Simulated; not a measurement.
Pressure series in TaS2

The reference is TaS$_{2}$ in the CdI2 type structure (space group P-3m1, No. 164; layered, stacked along the Cartesian z axis).

```
CELL_PARAMETERS angstrom
      3.36644     0.00000     0.00000
     -1.68322     2.91543     0.00000
      0.00000     0.00000     5.95434
ATOMIC_POSITIONS crystal
  Ta 0.00000 0.00000 0.00000
  S  0.33333 0.66667 0.25511
  S  0.66667 0.33333 0.74489
```

Cell and atoms are relaxed at each pressure.

Computed with DFT with r2SCAN+rVV10, PAW potentials and a 500 eV plane-wave cutoff, spin-orbit coupling left out.

Notes on the quantities. enthalpy: H = E + PV relative to the base's energy.

```
case              volume per atom       enthalpy
----------------  ---------------  -------------
base                     19.48 Å³              –
pressure −1 GPa          20.14 Å³  -0.12 eV/atom
pressure 1.8 GPa       (withheld)  +0.21 eV/atom
pressure 4.2 GPa         18.02 Å³  +0.49 eV/atom
pressure 9 GPa           17.04 Å³  +1.01 eV/atom
pressure 18 GPa        (withheld)  +1.93 eV/atom
pressure 30 GPa        (withheld)  +3.07 eV/atom
pressure 45 GPa          13.67 Å³  +4.40 eV/atom
pressure 60 GPa          12.91 Å³  +5.64 eV/atom
```

Problem. Complete the table.

Solution. 
- pressure 1.8 GPa, volume per atom: 18.72 Å³
- pressure 18 GPa, volume per atom: 15.81 Å³
- pressure 30 GPa, volume per atom: 14.68 Å³

Load acts through the strain it causes; cell and atoms are relaxed under it. Whether these cells are dynamically stable was not tested. No other phases were tried under pressure. The final runs are not spin-polarised. An odd electron count without spin: TaS2.
